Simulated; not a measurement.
Results of PBEsol (PAW) for Mg₂SnO₄ (Pbam, No. 55, 14 atoms in the cell; start mp-755856).

Run with plane-wave cutoff 520 eV, 6×4×12 k mesh (along the axes of the cell as run), Fermi–Dirac smearing 0.01 eV, scalar-relativistic PAW data made under PBE.

Cell (relaxed at this level):

```xyz
14
Lattice="5.1712 0.0000 0.0000 0.0000 9.8214 0.0000 0.0000 0.0000 3.0759" Properties=species:S:1:pos:R:3 pbc="T T T"
Mg     0.1089     2.8324     1.5379
Mg     5.0623     6.9891     1.5379
Mg     2.6945     2.0783     1.5379
Mg     2.4767     7.7431     1.5379
Sn     0.0000     0.0000     0.0000
Sn     2.5856     4.9107     0.0000
O      1.1225     8.0827     0.0000
O      4.0487     1.7387     0.0000
O      3.7081     6.6494     0.0000
O      1.4631     3.1720     0.0000
O      1.0925     0.8650     1.5379
O      4.0787     8.9564     1.5379
O      3.6781     4.0457     1.5379
O      1.4931     5.7757     1.5379
```

Problem. Predict the band gap.

Solution. 
- band gap = 2.91 eV

Spin–orbit coupling is not included.

Computed values are for the static lattice.

It cost about 70 core-seconds (a rough figure) of CPU time.

A start named mp-… is a Materials Project structure, which need not be a measured phase.

The program is a code for electronic structure.
